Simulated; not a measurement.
A structure of (Zr,Si)O2 alloy cell Zr3O8Si (monoclinic (baddeleyite) start) off equilibrium:

```
CELL_PARAMETERS angstrom
      9.72295     0.00000    -1.52102
      0.00000     5.14145     0.00000
      0.11087     0.00000     5.47152
ATOMIC_POSITIONS crystal
  Si 0.12663 0.46834 0.74040
  Zr 0.63353 0.46586 0.70438
  Zr 0.34381 0.53239 0.30120
  Zr 0.87796 0.53085 0.26935
  Zr 0.34381 0.96760 0.80120
  Zr 0.87796 0.96915 0.76935
  Si 0.12663 0.03166 0.24040
  Zr 0.63353 0.03415 0.20438
  O  0.03715 0.22341 0.82464
  O  0.52125 0.19109 0.86860
  O  0.46474 0.79365 0.13016
  O  0.99902 0.83171 0.12103
  O  0.46474 0.70635 0.63016
  O  0.99903 0.66829 0.62103
  O  0.03715 0.27659 0.32464
  O  0.52125 0.30891 0.36860
  O  0.22029 0.65731 0.94889
  O  0.74096 0.74395 0.96386
  O  0.25706 0.16424 0.11422
  O  0.77760 0.24938 0.01326
  O  0.25706 0.33576 0.61422
  O  0.77760 0.25062 0.51326
  O  0.22029 0.84269 0.44889
  O  0.74096 0.75605 0.46386
```

The numbers are results of PBE (plane waves to 420 eV, PAW), not measurements. No spin–orbit coupling. Its k-point mesh 2×4×4, Fermi–Dirac width 0.01 eV.

What forces act on the atoms (eV/Å, in the order given), and what is the pressure?


```csv
atom,Fx,Fy,Fz
Si1,0.123,-0.198,-0.195
Zr2,-0.143,-0.138,0.075
Zr3,0.214,0.053,-0.029
Zr4,0.060,-0.169,0.011
Zr5,0.214,-0.053,-0.029
Zr6,0.060,0.169,0.011
Si7,0.123,0.198,-0.195
Zr8,-0.143,0.138,0.075
O9,-0.254,-0.172,0.041
O10,-0.093,0.078,0.031
O11,0.095,0.048,-0.009
O12,-0.345,-0.145,0.030
O13,0.095,-0.048,-0.009
O14,-0.345,0.145,0.030
O15,-0.254,0.172,0.041
O16,-0.093,-0.078,0.031
O17,0.087,0.098,0.122
O18,0.059,-0.075,-0.080
O19,0.167,0.137,-0.028
O20,0.030,0.110,0.030
O21,0.167,-0.137,-0.028
O22,0.030,-0.110,0.030
O23,0.087,-0.098,0.122
O24,0.059,0.075,-0.080
```

Pressure: -2.90 GPa.
